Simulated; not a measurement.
The reference is Bi (space group Imma, No. 74; a cell from a computed database, its experimental status unchecked; relaxed with 0.1 eV smearing).

```yaml
crystal:
  lattice:
    - [3.53707, -3.13097, -0.03009]
    - [3.53707, 3.13097, -0.03009]
    - [-1.52926, 0.00000, 2.93803]
  atoms:
    - { symbol: Bi, position: [0.25003, 0.25003, 0.37671] }
    - { symbol: Bi, position: [0.74997, 0.74997, 0.62329] }
```

Cartesian axes are those of the cell as printed.

Method: plane-wave PAW DFT at the PBEsol level (unnamed code 420 eV), no SOC.

Before the change:

- Shortest interatomic distance: 3.234 Å

Modification: tensor shear ε_xz = −3.36 % (engineering shear γ = -0.0672); the atoms relax in the strained cell.

Task: Estimate the effect on the stress.

Result: The stress (xx, yy, zz, yz, xz, xy; compression positive) is (0.2, 0.9, -0.8, 0.0, 1.2, 0.0) GPa.

Task: How does this affect the shortest interatomic distance?

Result: The shortest interatomic distance decreases by 0.050 Å (3.234 Å → 3.184 Å).

Task: Estimate the effect on the largest internal atomic displacement.

Result: The largest internal atomic displacement comes out as 0.075 Å.

Task: Estimate the effect on the energy relative to the base.

Result: The energy grows by 7.8 meV/atom.

Whether these cells are dynamically stable was not tested. This is not the structure that Bi has at room temperature and ambient pressure.
